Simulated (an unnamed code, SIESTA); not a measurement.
An unnamed-code input for a self-consistent single point of NiO (P1, 4 atoms in the cell) (DFT, PBE+U, plane waves, PAW files):

Unnamed-code input:
```yaml
# NiO
crystal:
  lattice:
    - [4.180000, 2.090000, 2.090000]
    - [2.090000, 4.180000, 2.090000]
    - [2.090000, 2.090000, 4.180000]
  atoms:
    - { symbol: Ni, position_ang: [-0.010947, -0.053680, 0.006207], spin: 2.0 }
    - { symbol: Ni, position_ang: [4.201565, 4.195441, 4.127487], spin: -2.0 }
    - { symbol: O, position_ang: [2.056132, 2.092730, 2.129867] }
    - { symbol: O, position_ang: [6.293253, 6.305509, 6.276437] }
kpoints:
  mp_grid:
    grid: [5, 5, 5]
hamiltonian:
  xc: pbe
  pseudopotentials:
    paw: { folder: ./paw }
    kind: paw
  hubbard:
    sites:
      - { species: Ni, l: d, u_eff: 7.0 }
    projectors: ortho-atomic
magnetization:
  spin_polarized: true
scf:
  occupations:
    method: fermi_dirac
    width: 0.05
output:
  forces: true
  eigenvalues: true
  stress: true
```

Question: Translate this input to SIESTA.

Answer: This is the input that was run; spellings and numerical settings could be chosen otherwise.

```
# files in the folder: Ni.psml O.psml (PseudoDojo PBE standard)
SystemName  NiO
SystemLabel nio

NumberOfAtoms                4
NumberOfSpecies              2
%block ChemicalSpeciesLabel
  1 28 Ni
  2 8 O
%endblock ChemicalSpeciesLabel
LatticeConstant              5.119434 Ang
%block LatticeVectors
     0.816496511    0.408248256    0.408248256
     0.408248256    0.816496511    0.408248256
     0.408248256    0.408248256    0.816496511
%endblock LatticeVectors
AtomicCoordinatesFormat      Ang
%block AtomicCoordinatesAndAtomicSpecies
    -0.010947420   -0.053679560    0.006207300  1
     4.201564620    4.195440920    4.127486660  1
     2.056131550    2.092729540    2.129866750  2
     6.293253340    6.305509100    6.276437200  2
%endblock AtomicCoordinatesAndAtomicSpecies

XC.functional                GGA
XC.authors                   PBE
PAO.BasisSize                DZP
PAO.EnergyShift              0.01 Ry
MeshCutoff                   400 Ry
%block kgrid.MonkhorstPack
    5   0   0  0.0
    0   5   0  0.0
    0   0   5  0.0
%endblock kgrid.MonkhorstPack
OccupationFunction           FD
ElectronicTemperature        50.0 meV
Spin                         polarized
%block DM.InitSpin
  1 +2.00
  2 -2.00
  3 +0.00
  4 +0.00
%endblock DM.InitSpin
DFTU.ProjectorGenerationMethod 2
DFTU.CutoffNorm              0.9
DFTU.FirstIteration          true
%block DFTU.proj
  Ni 1
  n=3 2
  7.00 0.00
  0.00 0.00
%endblock DFTU.proj

MaxSCFIterations             150
SCF.Mixer.Method             Pulay
SCF.Mixer.Weight             0.1
SCF.Mixer.History            6
SCF.DM.Tolerance             1.0E-05
Diag.ParallelOverK           true
WriteForces                  true
Charge.Mulliken              end
```

Basis, cutoffs, solver keys, Hubbard projectors and any potentials are the target program's own. SIESTA's projectors here are localised orbitals with a cutoff, not the ortho-atomic ones of the unnamed-code input, so the same U of 7 eV isn't exactly the same correction. This input uses DFT, GGA PBE+U, numerical atomic orbitals DZP, PseudoDojo PBE standard norm-conserving potentials (rewritten from UPF to PSML).

The starting cell has typed, rounded lattice constants, without a prior relaxation at this level. Its atoms were displaced at random from the sites of space group no. 225.
